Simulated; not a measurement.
Start of a relaxation of a one-dimensional CsI body, 2 atoms a period:

```
CELL_PARAMETERS angstrom
     11.00000     0.00000     0.00000
      0.00000    11.00000     0.00000
      0.00000     0.00000     6.96600
ATOMIC_POSITIONS crystal
  Cs 0.50000 0.50000 0.00000
  I  0.50000 0.50000 0.50000
```

All values below come from PBE (plane waves to 420 eV, PAW). Mesh 1×1×44. No spin polarisation. One-dimensional cell, images about 11 Å apart. A hypothetical model. Values not marked SOC lack spin–orbit coupling. Fermi–Dirac width 0.02 eV. The period is free, but symmetry holds the atoms in a straight, evenly spaced chain, so buckling and pairing are not tested.

### Question
What does it relax into, and how much energy is released?

### Answer
The free energy falls by 0.018 eV a period.

```
CELL_PARAMETERS angstrom
     11.00000     0.00000     0.00000
      0.00000    11.00000     0.00000
      0.00000     0.00000     7.15846
ATOMIC_POSITIONS crystal
  Cs 0.50000 0.50000 0.00000
  I  0.50000 0.50000 0.50000
```
